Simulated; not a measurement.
**What uniaxial strain ε_zz = +2.50 % does to NaF**

Take NaF in the rock salt structure (space group Fm-3m, No. 225; a = 4.7012 Å) as the base. Axes: x, y, z lie along the cube axes.

Now apply this change: uniaxial strain ε_zz = +2.50 %, all other strain components held at zero; the atoms relax in the strained cell.

All numbers come from an electronic-structure code, PBE, PAW, cutoff 420 eV, no spin-orbit coupling. k-mesh 12×12×12 (Γ-centred); smearing 0.05 eV (Fermi–Dirac).

The volume per atom rises by 0.32 Å³ (12.99 Å³ → 13.31 Å³) and the space group becomes I4/mmm (No. 139) (base: Fm-3m (No. 225)). The shortest interatomic distance remains 2.351 Å and the energy rises by 2.0 meV/atom. The pressure (mean of the normal stresses, compression positive) goes from zero to -0.98 GPa and the band gap falls by 0.13 eV (6.09 eV → 5.96 eV). The gap character remains direct at Γ and the electron mass becomes 0.57 mₑ (at Γ) (base: 0.56 mₑ (at Γ)). The stress (xx, yy, zz, yz, xz, xy; compression positive) comes out as (-0.52, -0.52, -1.90, 0.00, 0.00, 0.00) GPa.

Final structure:

```yaml
crystal:
  lattice:
    - [0.00000, 2.35059, 2.40935]
    - [2.35059, 0.00000, 2.40935]
    - [2.35059, 2.35059, 0.00000]
  atoms:
    - { symbol: Na, position: [0.00000, 0.00000, 0.00000] }
    - { symbol: F, position: [0.50000, 0.50000, 0.50000] }
```

Effective masses come from finite differences of ±0.01 Å⁻¹. No phonon test of stability was made. Labels are those of the standard path for the cell's own space group.
